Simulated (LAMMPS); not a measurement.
Atomistic model of a slab of Fe (bcc) cut on the (-2-13) plane, one half shifted rigidly along [111] of the cubic cell, atoms relaxed along the normal alone.

All values are model results, not measurements: classical force field (static), pair style eam/cd, file FeCr.cdeam (LAMMPS).

**Question.** What does the simulation give for the largest energy on the line along [111]?

**Answer.** largest energy on the line along [111]: 755 mJ/m².
